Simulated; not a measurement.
Zinc-blende ZnO (metastable phase) was calculated with BLYP (plane waves, PAW).

Run with plane-wave cutoff 520 eV, 12×12×12 k mesh, Fermi–Dirac smearing 0.01 eV, scalar-relativistic PAW data made under PBE.

The direct gap at Γ against volume; x = 100 ln(V/12.715 Å³). One gap is withheld.

```json
[
 {"V (Å³/atom)": "11.952", "x": "-6.19", "gap (eV)": "0.839"},
 {"V (Å³/atom)": "12.206", "x": "-4.09", "gap (eV)": "0.803"},
 {"V (Å³/atom)": "12.461", "x": "-2.02", "gap (eV)": "0.768"},
 {"V (Å³/atom)": "12.715", "x": "0.00", "gap (eV)": "0.733"},
 {"V (Å³/atom)": "12.969", "x": "1.98", "gap (eV)": "0.698"},
 {"V (Å³/atom)": "13.224", "x": "3.93", "gap (eV)": "0.664"},
 {"V (Å³/atom)": "13.478", "x": "5.83", "gap (eV)": "?"}
]
```

Q: Fit a straight line to the rows shown, give the volume deformation potential and predict the withheld gap.

A: Means of the 6 rows: x̄ = -1.065, ȳ = 0.7508 eV. Σ(x − x̄)(y − ȳ) = -1.2397 and Σ(x − x̄)² = 71.685, so the slope is -0.0173 eV per unit of x, and dE_g/d ln V = -1.7 eV. At x = 5.83: 0.7508 + (-0.0173) × (5.83 − (-1.065)) = 0.632 eV. The run gives 0.630 eV, 0.002 eV below the line.

Measured, for comparison: band gap 3.27 eV (temperature not stated, not corrected to a static lattice, thin film (phase not grown in bulk); the source names no primary; as tabulated in Aras and Kılıç (2014), arXiv:1312.4272). Computed (rounded) less measured: band gap -2.54 eV.
